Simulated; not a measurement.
Start of a relaxation of (GaSb)2/(InAs)2 zinc blende (001) superlattice on GaSb:

```xyz
8
Lattice="4.3996 0.0000 0.0000 0.0000 4.3996 0.0000 0.0000 0.0000 12.3513" Properties=species:S:1:pos:R:3 pbc="T T T"
Ga     0.0000     0.0000     0.0000
Sb     2.1998     0.0000     1.5503
Ga     2.1998     2.1998     3.1006
Sb     0.0000     2.1998     4.6508
In     0.0000     0.0000     6.1947
As     2.1998     0.0000     7.7323
In     2.1998     2.1998     9.2699
As     0.0000     2.1998    10.8074
```

Level of theory: PBE (plane waves to 420 eV, PAW). Scalar-relativistic, without spin–orbit coupling. Its k-point mesh 7×7×3, Fermi–Dirac width 0.01 eV.

Held fixed: cell quantities a, b, angles; free forces relaxed under 0.02 eV/Å.

### Question
What does it relax into, and how much energy is released?

### Answer
The energy falls by 0.234 eV, and the end has space group Pmm2, which the start had and the run cannot lower.

```xyz
8
Lattice="4.3996 0.0000 0.0000 0.0000 4.3996 0.0000 0.0000 0.0000 12.3654" Properties=species:S:1:pos:R:3 pbc="T T T"
Ga     0.0000     0.0000    -0.0954
Sb     2.1998     0.0000     1.4492
Ga     2.1998     2.1998     2.9976
Sb     0.0000     2.1998     4.5333
In     0.0000     0.0000     6.3103
As     2.1998     0.0000     7.8445
In     2.1998     2.1998     9.3845
As     0.0000     2.1998    10.9314
```
